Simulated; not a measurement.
We look at the formation energy of MgTe (wurtzite, P6₃mc) from the elements. Reaction: Te (P3₁21) + Mg (hcp) → MgTe (wurtzite). Negative: the products are lower in energy. The value is per atom of the solid.

MgTe (wurtzite, P6₃mc), 4 atoms in the cell. Conventional cell: a = b = 4.541 Å, c = 7.388 Å, α = β = 90.00°, γ = 120.00°.

Setting: static, neutral cells (PAW) whose structures rest at the PBE+D3(BJ) level. The program runs with its default PAW set. Other levels take these structures. HSE06 runs on coarser k-point meshes, mended by the PBE difference between the two meshes. Some cells are metallic or hold partly filled levels, where a hybrid on a coarse mesh is less sure. The lattices are those relaxed with PBE+D3(BJ), so at other levels the solids can be strained, which adds to the spread. A dispersion term (D3(BJ), or D4 for r2SCAN) was computed beside these levels and is taken off wherever the name lacks it. Spin-orbit coupling is left out. The state moves with the level: Te (P3₁21) is free of partly filled levels with HSE06 but metallic or partly filled with PBE.

Measured enthalpy at 298 K, from tabulated formation enthalpies: -1.08 eV/atom (as tabulated in Zhang and co-workers, 2018, doi:10.1038/s41524-018-0065-z). It holds thermal and zero-point parts that the computed values lack, which would shift all levels alike, taken here as about 0.04 eV/atom at most.

Q: Give the error of each level (PBE, LDA, PBEsol, RPBE, HSE06) against measurement.

A: 
| Functional | computed (eV/atom) | computed less measured |
|---|---|---|
| HSE06 | -1.07 | 0.01 |
| RPBE | -0.93 | 0.15 |
| PBE | -0.89 | 0.19 |
| LDA | -0.85 | 0.23 |
| PBEsol | -0.83 | 0.25 |

HSE06 comes closest here; PBEsol misses by 0.25 eV/atom.
